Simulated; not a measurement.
Base system: Pt in the fcc (Cu type) structure (space group Fm-3m, No. 225; a = 3.972 Å; relaxed with 0.1 eV smearing). Axes: x, y, z lie along the cube axes.

Level of theory: PBE, PAW, cutoff 420 eV, scalar-relativistic without spin-orbit coupling, earlier PAW set.

Strains are applied to the cell and any free atomic positions relax.

One change was made to it. Results:

| quantity | base | after |
|---|---|---|
| energy relative to the base (free energy F) | 0 meV/atom | +45 meV/atom |
| pressure (mean of the normal stresses, compression positive) | 0.0 GPa | -11.7 GPa |

Task: Which of these changes matches the shifts?
A. uniaxial strain ε_yy = +5.86 %
B. isotropic strain +1.26 %
C. isotropic strain +4.60 %

Result: A, uniaxial strain ε_yy = +5.86 %. For comparison, the energy relative to the base in the other runs: isotropic strain +4.60 % gives +187 meV/atom; isotropic strain +1.26 % gives +16 meV/atom.

Stability against distortions was not tested. All final runs are without spin polarisation. Pt lies near a magnetic instability that expansion can trigger; it was not tested.
